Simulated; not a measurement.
A short convergence ladder for BaTiO3 (Amm2, 5 atoms in the cell)

```
CELL_PARAMETERS angstrom
      4.00325     0.00000     0.00000
      0.00000     2.87691     2.88972
      0.00000    -2.87691     2.88972
ATOMIC_POSITIONS crystal
  Ba 0.00000 0.01206 0.01206
  Ti 0.50000 0.51850 0.51850
  O  0.50000 0.97843 0.49135
  O  0.50000 0.49135 0.97843
  O  0.00000 0.48820 0.48820
```

Base method: LDA (PW92), default PAW files made with PBE (plane waves).

Base settings: basis.ecutwfc = 420 eV; kpoints.mp_grid.grid = 6 6 6; hamiltonian.xc = lda; hamiltonian.pseudopotentials = {kind: paw} (the program's default PAW files); scf.occupations.method = fixed.

**The width of Fermi-Dirac smearing**

In this ladder: scf.occupations.method = fermi_dirac.

The mesh stays at the base's, so the ladder's end is converged at best in this setting alone.

Only quantities that move along the ladder and can be compared are tabulated.

```tsv
scf.occupations.width	free energy less the last step's (meV/atom)	pressure (GPa)	largest difference of a force vector from the last step's (eV/Å)
1 eV	-312.71	-3.45	1.772
0.5 eV	-26.49	-10.09	0.406
0.2 eV	-0.11	-11.29	0.005
0.1 eV	0.00	-11.30	0.000
0.02 eV	0.00	-11.30	0.000
```

Widest scf.occupations.width that holds the forces within 0.005 eV/Å of the last step, with all finer ones: 0.1 eV; the step before lies just above this limit, which the table's rounding hides.

Widest scf.occupations.width that holds the free energy within 5 meV/atom of the last step, with all finer ones: 0.2 eV; the step before is off by 26 meV/atom.

Widest scf.occupations.width that holds the pressure within 0.1 GPa of the last step, with all finer ones: 0.2 eV; the step before is off by 1.2 GPa.

On the base run: the starting cell comes from a database of computed structures (which also holds hypothetical and non-ambient phases and stackings), without a prior relaxation at this level. Its lattice was rescaled by up to half a per cent. One atom was moved a little off its site on purpose. In the base run, with a pressure of about -11 GPa the cell is away from its equilibrium volume at this level. The program's pressure includes its estimate of the finite-basis (Pulay) stress.

Keys are those of the program.
